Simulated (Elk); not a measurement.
**How far to go with shifted k-point meshes: Cr (P4/nmm, 2 atoms in the cell)**

```yaml
crystal:
  lattice:
    - [2.87136, 0.00000, 0.00000]
    - [0.00000, 2.87136, 0.00000]
    - [0.00000, 0.00000, 2.87136]
  atoms:
    - { symbol: Cr, position: [0.00000, 0.00000, 0.01741], spin: 1.5 }
    - { symbol: Cr, position: [0.50000, 0.50000, 0.50000], spin: -1.5 }
```
(The spins are starting values, not results.)

Method of the run: PBE, all-electron FP-LAPW, Elk's shipped species files, APW+lo basis with extra local orbitals (Elk).

Base settings: xctype = 20; spinpol = true; rgkmax = 7.5; swidth = 0.00367493 Ha; ngridk = 5 5 5; reducebf = 0.7; gmaxvr = 14 1/bohr; nxlo = 2; lorbcnd = true; rmtscf = 0.91.

In this ladder: vkloff = 0.5 0.5 0.5.

Only quantities that move along the ladder and can be compared are tabulated.

The magnetic state is not the same in all runs (site moments differ, or a search went on to a lower state), so steps between rows are not convergence errors alone.

Core times come from one kind of shared machine, to one figure; runs under 30 s give none.

The starting cell has typed, rounded lattice constants, without a prior relaxation at this level. Its lattice was rescaled by up to half a per cent. One atom was moved a little off its site on purpose. The magnetic order is the one reached from the typed start; others were not searched systematically. Values depend on the basis (sphere radii, cutoffs, local orbitals), which need not be converged. Without a gap the base mesh of 5 5 5 is coarse (it stands for a supercell whose shortest vector is 14 Å).

Steps (ngridk): 2 2 2; 3 3 3; 4 4 4; 5 5 5; 6 6 6; 7 7 7; 8 8 8; 9 9 9; 10 10 10; 11 11 11; 12 12 12; 13 13 13.

What is the coarsest ngridk that holds the free energy within 0.5 meV/atom?

Not settled: the last two steps still differ by 1.0 meV/atom, over half the tolerance, so the ladder does not show it.

| ngridk | free energy less the last step's (meV/atom) | core time / last (rough) |
|---|---|---|
| 2 2 2 | -997.27 | – |
| 3 3 3 | 91.34 | – |
| 4 4 4 | -6.85 | – |
| 5 5 5 | -15.34 | – |
| 6 6 6 | 10.51 | – |
| 7 7 7 | -4.85 | – |
| 8 8 8 | -0.74 | – |
| 9 9 9 | 1.29 | 0.4 |
| 10 10 10 | -0.11 | 0.4 |
| 11 11 11 | 1.97 | 0.6 |
| 12 12 12 | 1.04 | 0.6 |
| 13 13 13 | 0.00 | 1 |
